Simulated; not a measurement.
```yaml
crystal:
  lattice:
    - [5.47229, 0.00587, 5.46854]
    - [0.00277, 5.47424, 5.47164]
    - [-5.46652, 0.00610, 5.46278]
  atoms:
    - { symbol: Ru, position: [0.00000, 0.50000, 0.00000] }
    - { symbol: Fe, position: [0.50000, 0.50000, 0.50000] }
    - { symbol: Fe, position: [0.00000, 0.50000, 0.50000] }
    - { symbol: Fe, position: [0.50000, 0.50000, 0.00000] }
    - { symbol: Fe, position: [0.50000, 0.00000, 0.00000] }
    - { symbol: Ru, position: [0.00000, 0.00000, 0.50000] }
    - { symbol: Fe, position: [0.00000, 0.00000, 0.00000] }
    - { symbol: Fe, position: [0.50000, 0.00000, 0.50000] }
    - { symbol: S, position: [0.57644, 0.11518, 0.19183] }
    - { symbol: S, position: [0.08018, 0.11735, 0.69719] }
    - { symbol: S, position: [0.91982, 0.88265, 0.30281] }
    - { symbol: S, position: [0.42356, 0.88482, 0.80817] }
    - { symbol: S, position: [0.79724, 0.89270, 0.68965] }
    - { symbol: S, position: [0.30888, 0.88387, 0.19292] }
    - { symbol: S, position: [0.69112, 0.11613, 0.80708] }
    - { symbol: S, position: [0.20276, 0.10730, 0.31035] }
    - { symbol: S, position: [0.30759, 0.38594, 0.42198] }
    - { symbol: S, position: [0.80329, 0.38169, 0.92148] }
    - { symbol: S, position: [0.19671, 0.61831, 0.07852] }
    - { symbol: S, position: [0.69241, 0.61406, 0.57802] }
    - { symbol: S, position: [0.31497, 0.60575, 0.69622] }
    - { symbol: S, position: [0.80222, 0.61839, 0.19669] }
    - { symbol: S, position: [0.19778, 0.38161, 0.80331] }
    - { symbol: S, position: [0.68503, 0.39425, 0.30378] }
```

Computed with r2SCAN (plane waves to 500 eV, PAW). Spin–orbit coupling is left out; the runs are not spin-polarised. Its k-point mesh 4×4×4, Fermi–Dirac width 0.01 eV.

### Question
Give the composition and order of this alloy cell, and its volume and bond lengths.

### Answer
A 24-atom cell of (Ru,Fe)S2 started in the pyrite structure, site fractions Ru 0.250, Fe 0.750, short-range order -0.11 among the nearest mixed sites of the first mixed sublattice (0 is random, a negative value favours unlike neighbours), space group P-1 at the end.
| Quantity | Result |
|---|---|
| volume per atom | 13.62 Å³ |
| Fe–S bonds (within 1.22 times the sum of covalent radii) | 2.272 Å on average, from 2.234 to 2.291 (36) |
| Ru–S bonds (within 1.22 times the sum of covalent radii) | 2.334 Å on average, from 2.320 to 2.342 (12) |
